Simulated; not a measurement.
# Hypothetical cubic perovskite TlPbF3, element substitutions

Start from TlPbF3 in the cubic perovskite structure (space group Pm-3m, No. 221; a hypothetical phase, not in the database extracts checked).

```cif
data_F3PbTl
_chemical_formula_sum 'Tl1 Pb1 F3'
_space_group_name_H-M_alt 'Pm-3m'
_space_group_IT_number 221
_space_group_name_Hall '-P 4 2 3'
_cell_length_a 4.77734
_cell_length_b 4.77734
_cell_length_c 4.77734
_cell_angle_alpha 90.000
_cell_angle_beta 90.000
_cell_angle_gamma 90.000
loop_
_atom_site_label
_atom_site_type_symbol
_atom_site_symmetry_multiplicity
_atom_site_Wyckoff_symbol
_atom_site_fract_x
_atom_site_fract_y
_atom_site_fract_z
_atom_site_occupancy
Tl1 Tl 1 a 0.00000 0.00000 0.00000 1
Pb1 Pb 1 b 0.50000 0.50000 0.50000 1
F1 F 3 c 0.00000 0.50000 0.50000 1
```

Each row replaces one element on all its sites; cell and atoms are relaxed.

All numbers come from r2SCAN, no SOC. The k-meshes are Γ-centred: 7×7×7 for TlPbF3, 10×10×10 for TlBiF3, 8×8×8 for TlSiF3 and 6×6×6 for TlPbCl3. The odd mesh misses the zone corner R, where cubic lead halide perovskites usually have their band edges, so a gap read on it can come out too large; small gap differences from the base are uncertain.

| change | band gap | volume per atom |
|---|---|---|
| base | 1.85 eV | 21.81 Å³ |
| Pb → Bi | zero | 20.96 Å³ |
| Pb → Si | 0.46 eV | 16.29 Å³ |
| F → Cl | … | … |

Some entries are withheld; estimate them.


- F → Cl, band gap: 1.99 eV
- F → Cl, volume per atom: 35.53 Å³

Spin-orbit coupling, missing from the scalar runs, can matter with Pb and Tl. Whether these cells are dynamically stable was not tested. As relaxed here, TlBiF3, TlSiF3 and TlPbCl3 are hypothetical phases, not in the database extracts checked. The final runs are not spin-polarised. An odd electron count without spin: TlBiF3. Many cubic perovskites are stable only at high temperature; tilts and polar distortions were not tested.
